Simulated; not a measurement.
A thermal frame of Li3OCl (antiperovskite; a metastable compound), cell Li81Cl27O27, with the crystal as the starting point [in the run: it stayed crystalline; mean temperature 490 K (target 500 K); density 1.96 g/cm³, volume +2 % from the start crystal's], from MD with PBE at 500 K. All values below come from r2SCAN (plane waves, PAW).

```yaml
plane_wave_cutoff: 500 eV
k-points: Γ only
Fermi-Dirac width: 0.043 eV
spin: not polarised; no spin-orbit coupling
```

A check of the k-sampling: on the last frame of the same run a denser mesh moved the PBE forces by 0.002 eV/Å rms, the static pressure by -0.06 GPa and the free energy by -1 meV/atom.

```xyz
135
Lattice="11.8245 0.0000 0.0000 0.0000 11.8245 0.0000 0.0000 0.0000 11.8245" Properties=species:S:1:pos:R:3:forces:R:3 pbc="T T T"
O     2.0828    1.9603    1.8949   0.019  -0.498   0.262
Cl    0.1946   -0.1631    0.2234   0.081   0.112  -0.610
Li    1.9693    1.8812   -0.0281   0.490  -0.323  -0.213
Li    2.1135   -0.1490    2.0210  -0.316  -0.142   0.127
Li    0.2009    1.9227    1.6903  -0.600  -0.177   0.600
O     2.1425    1.6169    6.0352  -0.363   1.144  -1.040
Cl   -0.0794   -0.0600    3.8993   0.439   0.018  -0.014
Li    2.0060    1.8087    3.9052  -0.348   0.205   0.436
Li    1.8537   -0.2569    5.4874   0.248   0.547   0.202
Li    0.1019    1.7925    6.2022   0.065   0.193  -0.497
O     2.0649    1.7581    9.7764  -0.658   0.157   1.374
Cl    0.1140    0.0022    7.8668  -0.614  -0.217   0.220
Li    2.1898    1.3849    7.8923  -0.381   0.711  -0.146
Li    1.5366   -0.3486    9.6835   0.722   0.406   0.358
Li    0.0323    1.7857    9.9566   0.122   0.402  -0.358
O     1.9660    5.8667    2.1293   1.264   0.147  -0.813
Cl    0.0364    3.9223   -0.0527   0.449  -0.084  -0.004
Li    1.9924    5.9770    0.2378  -0.050  -0.191  -0.981
Li    2.0243    3.9035    1.8942  -0.151  -0.296   0.450
Li    0.1463    6.0256    2.0445  -0.517  -0.197   0.427
O     2.1310    5.8779    5.9399   0.038   0.071   0.451
Cl    0.1999    3.9478    3.9272  -0.172  -0.074   0.303
Li    2.0826    6.1325    4.0465  -0.562  -0.419   0.184
Li    2.1570    3.9213    5.8617  -0.134  -0.279   0.109
Li    0.2498    5.6207    6.0869  -0.329   0.065  -0.302
O     2.0672    5.8998    9.9652   0.365  -0.195  -0.115
Cl    0.1937    3.7736    7.9606   0.035   0.533  -0.110
Li    2.2921    5.8282    8.0437  -0.121  -0.271  -0.512
Li    2.1435    3.8195    9.9758  -0.240  -0.259  -0.408
Li    0.1800    5.6490    9.7366  -0.057   0.029   0.172
O     2.0838    9.6592    2.0477   0.411  -0.331  -1.157
Cl    0.1089    8.0044   -0.1057   0.019  -0.648   0.280
Li    2.1993    9.7753    0.1121  -0.605   0.028  -0.595
Li    2.2881    7.6805    1.8784  -0.095   0.623   0.064
Li   -0.0317    9.7296    1.8019   0.283   0.044   0.333
O     1.8590    9.8211    5.8302   0.386  -1.415   0.105
Cl   -0.1308    7.7472    4.0030   0.651   0.258  -0.115
Li    1.8962    9.1469    3.7340  -0.126   0.912   1.131
Li    1.7689    7.9578    6.2119   0.274  -0.567  -0.655
Li   -0.1443    9.7337    6.1591   0.505   0.283  -0.427
O     1.9888    9.7156    9.6468   0.025  -0.426   0.403
Cl    0.0847    7.8071    7.7435  -0.280  -0.426   0.411
Li    2.1087    9.7761    7.6501  -0.083   0.637   0.743
Li    2.2595    7.8365    9.6622  -0.524   0.042   0.396
Li   -0.0942    9.3645    9.5702   0.681   0.136   0.189
O     6.0447    1.8313    1.8470   0.144  -0.675   0.137
Cl    4.0904   -0.3288    0.0332  -0.103   0.329  -0.016
Li    5.8917    1.8911   -0.1064   0.252   0.098   0.359
Li    6.0370   -0.1272    1.8024  -0.116   0.763   0.333
Li    3.9132    1.6318    2.3969   0.598   0.732  -0.884
O     5.9253    1.7265    6.0721   0.455   0.764  -0.289
Cl    3.9780    0.0137    3.9521   0.118  -0.251  -0.091
Li    6.1932    1.5496    4.2005  -0.055   0.149  -0.392
Li    5.7035   -0.1130    6.1717  -0.070  -0.223  -0.255
Li    4.0894    2.1058    5.9581  -0.703  -0.759   0.058
O     6.1801    1.8819    9.8039  -1.363  -0.335   0.863
Cl    3.8695   -0.0317    8.0470   1.222  -0.708  -0.052
Li    6.0180    1.6180    7.9951  -0.091   0.291  -0.325
Li    5.9829   -0.0466    9.9293   0.068  -0.312  -0.268
Li    3.9537    1.7796    9.8898  -0.361  -0.401  -0.295
O     6.1486    5.7683    2.1802  -0.810   0.162  -1.413
Cl    4.0686    3.6900   -0.0638  -0.196   0.296   0.049
Li    6.0814    5.8566    0.1200  -0.412  -0.396  -0.206
Li    6.0844    3.6425    1.9016  -0.021   0.501   0.433
Li    3.9747    5.5607    2.4336   0.490   0.274  -0.356
O     6.0500    6.0444    5.8989  -0.425  -0.666   0.591
Cl    3.9900    3.7829    3.9499   0.058  -0.043   0.274
Li    6.1755    5.9796    3.9957   0.380  -0.174   0.289
Li    6.1109    3.6592    6.0541   0.018   0.277  -0.096
Li    4.0499    6.1548    5.6965   0.060  -0.458   0.434
O     5.9179    5.8165    9.9508  -0.306  -0.151  -0.250
Cl    3.9167    3.7373    8.1292   0.140   0.417  -0.545
Li    5.8493    5.9232    7.8094   0.325  -0.210   0.474
Li    5.4680    3.6846    9.7893   1.257   0.489   0.061
Li    3.9946    5.7276   10.0754   0.136   0.085   0.132
O     6.1086    9.9429    2.0505  -0.599  -1.406  -0.687
Cl    4.2181    7.8244   -0.0753  -0.510   0.068   0.577
Li    5.9116    9.9381    0.0398   0.109  -0.281  -0.204
Li    6.2434    7.6154    1.8261  -0.193   0.546   0.558
Li    4.0708    9.7096    1.6992   0.236   0.183   0.890
O     5.8153    9.7627    5.9058   0.781   0.162   0.287
Cl    3.9349    7.7543    4.0848   0.026   0.136  -0.693
Li    5.9659    9.8416    4.0240  -0.046   0.090  -0.638
Li    6.0436    7.9018    6.1207   0.150  -0.326  -0.255
Li    4.0108    9.4846    5.8813  -0.707   0.489  -0.302
O     5.9606    9.8231    9.7801  -0.272  -0.064   0.827
Cl    3.8655    8.0196    7.8334   0.307  -0.563  -0.035
Li    5.9206    9.8406    7.8388   0.244  -0.067   0.460
Li    5.8741    7.7082   10.0301   0.340   0.304  -0.369
Li    3.9867    9.7485    9.6657  -0.066   0.522   0.100
O    10.0822    1.9232    1.9047  -1.005   0.051  -0.195
Cl    8.2447   -0.2511   -0.0168  -0.632   0.131  -0.138
Li    9.7682    2.1834    0.0260   0.195  -0.413  -0.017
Li    9.9315   -0.1541    1.7117   0.347   0.232   0.285
Li    7.9743    1.6618    1.9414   0.082   0.223   0.083
O     9.8633    1.9081    5.9218   0.490  -0.570  -0.071
Cl    8.1478   -0.1070    3.8402  -0.549   0.221   0.081
Li    9.8903    1.4979    3.7975   0.448   0.456   0.287
Li    9.8387   -0.2197    5.7460   0.005   0.670   0.002
Li    8.0567    1.9221    6.2819  -0.179  -0.319  -0.273
O     9.8815    1.9083    9.9047   0.485  -0.413   0.008
Cl    7.9136   -0.0152    7.9049   0.103  -0.199  -0.017
Li   10.0224    1.6088    7.9109  -0.077   0.543  -0.113
Li   10.0331   -0.2306    9.8908  -0.252   0.336   0.121
Li    8.0273    1.8178    9.6346  -0.019   0.103   0.167
O    10.0720    5.8682    2.0472  -0.361  -0.446  -0.602
Cl    8.0269    4.0744   -0.0283  -0.033  -0.659   0.377
Li   10.3234    5.7244   -0.0359  -0.551   0.225   0.143
Li    9.9807    3.8882    2.1954   0.214  -0.111   0.031
Li    8.0144    5.6414    1.6759   0.432   0.113   0.858
O     9.9485    5.8686    5.9629   0.237  -0.995   0.026
Cl    7.9111    3.9255    3.8861   0.106  -0.325   0.262
Li   10.2554    5.9244    4.0641  -0.375  -0.097  -0.152
Li    9.7275    3.7632    5.4151   0.523  -0.161   0.692
Li    8.0156    5.5971    6.0713   0.040   0.457  -0.079
O     9.8438    5.6412    9.7299   0.797   1.005   0.527
Cl    7.9931    3.7808    7.7498  -0.421   0.188  -0.003
Li   10.3164    5.6082    7.8708  -0.808  -0.384  -0.297
Li    9.7830    3.8272    9.9518   0.146  -0.288  -0.541
Li    7.8840    5.6339   10.1630  -0.108   0.160  -0.858
O     9.8985    9.7960    1.9666   0.215  -0.972  -0.678
Cl    7.8633    7.6441    0.0406   0.190   0.303  -0.044
Li   10.0452    9.6128   -0.1145  -0.103   0.056   0.104
Li    9.8302    7.6739    2.0837   0.025   0.562  -0.041
Li    7.9992    9.7998    1.8900   0.043   0.163   0.269
O     9.9025    9.8229    5.9125  -0.846  -0.892   0.505
Cl    8.0646    7.9945    4.0906  -0.324  -0.427  -0.486
Li    9.8939    9.6307    3.8444   0.168   0.331   0.401
Li    9.9088    7.6594    6.0483  -0.017   0.674  -0.189
Li    7.8416    9.5250    5.7185   0.495   0.727   0.411
O     9.9512    9.7305    9.7391  -0.444  -0.393   0.543
Cl    7.8335    8.0067    8.0915  -0.066  -0.280  -0.533
Li    9.5299    9.7869    7.9296   0.080   0.139  -0.445
Li    9.6807    7.5194    9.5536   0.087   0.317   0.205
Li    7.7865    9.7056   10.1065   0.483   0.031  -0.550
```

The free energy on this k-sampling (the code's own zero, frozen cores included) comes out as -61411.1 eV and the static pressure (no kinetic part) is -1.88 GPa. The rms force component comes out as 0.447 eV/Å and the largest force is 1.68 eV/Å on atom 76.

Static stress tensor (GPa, compression positive):
```
-2.16  -0.10  -0.11
-0.10  -1.43  -0.04
-0.11  -0.04  -2.06
```
